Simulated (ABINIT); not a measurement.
Short convergence ladders for WSi2 (I4mm, 3 atoms in the cell)

```
CELL_PARAMETERS angstrom
     -1.60018     1.60018     3.90326
      1.60018    -1.60018     3.90326
      1.60018     1.60018    -3.90326
ATOMIC_POSITIONS crystal
  Si 0.67141 0.67141 0.00000
  Si 0.33500 0.33500 0.00000
  W  0.00000 0.00000 0.00000
```

Base method: PBE, norm-conserving pseudopotentials (PseudoDojo nc-sr-05 PBE standard) (plane waves; ABINIT).

Base settings: pseudos = [Si.upf, W.upf]; ecut = 1007 eV; occopt = 7; tsmear = 0.1 eV; ngkpt = 7 7 7; nshiftk = 1; shiftk = 0 0 0; potentials = PseudoDojo nc-sr-05 PBE standard; nband = 16; kptopt = 1.

The count of work is k-points × plane waves × bands × iterations; it is no time. 

**The k-point mesh**

Only quantities that move along the ladder and can be compared are tabulated.

```tsv
ngkpt	free energy less the last step's (meV/atom)	pressure (GPa)	largest difference of a force vector from the last step's (eV/Å)	count of work / last
2 2 2	141.39	7.11	0.407	0.038
3 3 3	128.35	8.53	0.521	0.11
4 4 4	11.61	6.45	0.230	0.22
6 6 6	-2.03	5.60	0.027	0.51
7 7 7	-0.10	5.70	0.009	0.68
8 8 8	0.00	5.72	0.000	1.0
```

Coarsest ngkpt that holds the pressure within 0.5 GPa of the last step, with all finer ones: 6 6 6; the step before is off by 0.73 GPa.

Coarsest ngkpt that holds the forces within 0.02 eV/Å of the last step, with all finer ones: 7 7 7; the step before is off by 0.027 eV/Å.

Coarsest ngkpt that holds the free energy within 1 meV/atom of the last step, with all finer ones: 7 7 7; the step before is off by 2.0 meV/atom.

**The SCF threshold**

The mesh stays at the base's, so the ladder's end is converged at best in this setting alone.

Only quantities that move along the ladder and can be compared are tabulated.

```csv
toldfe,pressure (GPa),count of work / last
0.0037 Ha,5.62,0.13
3.7e-05 Ha,5.62,0.13
1e-09 Ha,5.70,0.21
3.7e-14 Ha,5.70,1.0
```

Coarsest toldfe that holds the pressure within 0.05 GPa of the last step, with all finer ones: 1e-09 Ha, at 0.21 of the last step's count of work; the step before is off by 0.08 GPa.

On the base run: the starting cell has typed, rounded lattice constants, without a prior relaxation at this level. Its lattice was rescaled by up to half a per cent. One atom was moved a little off its site on purpose. Spin polarisation is off. In the base run, with a pressure of about 6 GPa the cell is away from its equilibrium volume at this level.
